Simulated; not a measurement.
# SiH2 on the (111) surface of silicon (2x1 π-bonded chains, buckling started the other way; a constructed slab, bottom: 2 H on 2 bottom sites), one in a cell of 52 Å², started at the site 'bridge Si-Si (span 5.9 Å)'

The numbers are results of HSE06, at the PBE geometry (plane waves to 420 eV, PAW), not measurements.

Model: 39-atom slab, 12.2 Å thick at the start with caps and adatoms under the adsorbate (thin: gaps and levels are the slab's own), 2x3x1 mesh, Fermi-Dirac 0.01 eV, dipole correction, single point; no symmetry held, on the structure that PBE left; no spin, no spin-orbit, no U, no dispersion correction. At the end it is bonded to 2 Si. In PBE it is, or lies within 0.03 eV of, the lowest of the starts that converged; the order may differ at this level.

```json
{
 "energy of the end state, in which the adsorbate broke or entered a bond of the host, against SiH4(g) − H2(g) at the same level": "-0.73 eV",
 "change_of_the_step_from_the_bottom_to_the_top_vacuum_level_against_the_clean_slab": "-0.23 eV",
 "height of the binding atom over the mean of the host atoms within 0.3 Å of the top one": "1.198 Å",
 "caution": "the clean host was not checked against rearrangement in a larger or rattled cell",
 "note": "in the relaxation the adsorbate left its starting site by 1.5 Å",
 "cost": "roughly 13 core-minutes"
}
```

A negative adsorption energy means that the adsorbate is more stable on the surface than in its reference.
